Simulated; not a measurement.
A user runs the unnamed code on Ce2Y2O7 (P-4m2, 11 atoms in the cell) and asks whether the run is sound. The aim is a self-consistent single point with DFT, LDA (PW92), plane waves, default PAW files made with PBE.

Cell that was meant: a = 3.8504 Å, b = 3.8504 Å, c = 10.9000 Å, α = 90.00°, β = 90.00°, γ = 90.00°.

Part of the input:

Unnamed-code input:
```yaml
    - { symbol: O, position: [0.500000, 0.500000, 0.740070] }
    - { symbol: O, position: [0.500000, 0.500000, 0.500000] }
    - { symbol: O, position: [0.000000, 0.000000, 0.500000] }
basis:
  ecutrho_ratio: 1
kpoints:
  mp_grid:
    grid: [5, 5, 2]
```

Log, with long lists cut:

```
WARN basis.ecutwfc = 420 eV, the default
WARN basis.ecutrho_ratio = 1 (ecutrho = 420 eV) is below the records' recommended cutoff
   [... lines left out ...]
PAW frozen core: O, regenerated for the run's functional, and the local potential with it
Initial density: superposition of atomic densities (neutral atoms: chi_scale 0, normalization atom), corrected by the library's trained network
Initial wavefunctions: pseudopotential atomic-orbital guess
Eigensolver: davidson
Functional: x = slater, c = lda
SCF iter   1: F=—  HF=-24194.992085 eV  |F-HF|=—  |Δ(HF+E_count)|=         —  Δρ=1.98e-2  dr2=6.43e-1  ethr=1.77e-3  ⟨swp⟩=5.8  Hψ=2812  notcnv=0  defer=2
all-band conjugate gradients solve this SCF's bands
preconditioner: auto → Resta (q_TF=auto, 2.465 Å⁻¹)
SCF iter   2: F=—  HF=-24195.038165 eV  |F-HF|=—  |Δ(HF+E_count)|=   4.61e-2  Δρ=2.21e-2  dr2=9.25e-1  ethr=7.31e-4  ⟨swp⟩=3.0  Hψ=1574  notcnv=0  defer=39
   [... lines left out ...]
SCF iter   9: F=—  HF=-24194.910434 eV  |F-HF|=—  |Δ(HF+E_count)|=   5.27e-6  Δρ=7.39e-5  dr2=1.03e-5  ethr=6.30e-8  ⟨swp⟩=1.0  Hψ=717  notcnv=0  defer=39
SCF iter  10: F=—  HF=-24194.910433 eV  |F-HF|=—  |Δ(HF+E_count)|=   9.76e-7  Δρ=2.94e-5  dr2=1.47e-6  ethr=1.17e-8  ⟨swp⟩=1.0  Hψ=717  notcnv=0  defer=39
SCF iter  11: F=-24194.910433 eV  HF=-24194.910433 eV  |F-HF|=1.28e-8  |Δ(HF+E_count)|=   2.10e-7  Δρ=3.28e-6  dr2=2.17e-8  ethr=1.14e-10  ⟨swp⟩=10.3  Hψ=3501  notcnv=0
SCF 1 converged in 11 iterations: F = -24194.910433 eV  dr2 = 2.17e-8
Free energy (F): -24194.910433 eV
Internal energy: -24194.910433 eV  (E = F + TS)
E sigma→0 (E₀):  -24194.910433 eV
Entropy (-TS):   -0.000000 eV (-0.000 meV/atom)
Fermi energy:    9.785577 eV
--- Forces (eV/Å), atoms counted from 1 ---
  atom   1  Ce     0.00000000     0.00000000    -0.07952068
  atom   2  Ce     0.00000000     0.00000000     0.07952068
  atom   3  Y      0.00000000     0.00000000    -0.46776567
  atom   4  Y      0.00000000     0.00000000     0.46776567
  atom   5  O     -0.00000000     0.00000000     0.00000000
  atom   6  O      0.00000000     0.00000000    -0.16175412
  atom   7  O     -0.00000000     0.00000000     0.16175412
   [... lines left out ...]
  P = ⅓ Tr σ = -11.3938 GPa (-113.938 kbar)
  The stress holds the Pulay correction, which leaves out the density cutoff's part. Without it, at fixed plane waves, as pw.x and ABINIT print it …
settings of this run that can trade accuracy for cost: basis.ecutrho_ratio < 4. Do not mix this run's numbers with those of runs without the same settings …
```

Problem. Can these results be used? Check the input.

Solution. The run is not sound. The fault is a density cutoff or grid that is too coarse. The charge density holds wave vectors up to twice those of the orbitals (four times the energy cutoff), and augmentation charges need more still. To fix it, restore the density cutoff. The run converged in 11 iterations without an error; against the sound input the free energy falls by 105 meV/atom, the pressure goes from -10.03 to -11.39 GPa, the largest force goes from 0.611 to 0.468 eV/Å and the gap on the mesh hardly changes (1.879 to 1.884 eV). The log warns of it: “WARN basis.ecutrho_ratio = 1 (ecutrho = 420 eV) is below the records' recommended cutoff”. At a fixed set of plane waves, without the program's Pulay estimate, the pressure is -12.37 GPa against -10.74 GPa.

The sound input it was made from differs as follows (other fixes are possible):
```diff
-basis:
-  ecutrho_ratio: 1
```

With that input, the run converged in 11 iterations: free energy E − TS (on the zero of these files) -24193.7595 eV; top of the valence band (on the code's own zero) 8.87 eV; gap on the k-point mesh 1.88 eV; pressure -10.03 GPa; largest force (vector length) 0.611 eV/Å (DFT, LDA (PW92), plane waves, default PAW files made with PBE).

On the sound input: the starting cell comes from a database of computed structures (which also holds hypothetical and non-ambient phases and stackings), without a prior relaxation at this level. Spin-orbit coupling is off. Cerium is Ce⁴⁺ here, so its 4f states are empty and lie above the gap. They are treated without U or exact exchange, which can misplace them and with them the gap. With a pressure of about -10 GPa the cell is away from its equilibrium volume at this level. The unnamed code's pressure includes its estimate of the finite-basis (Pulay) stress. Without the estimate this run gives -10.74 GPa.

These are the values that this program gave, and no reference.
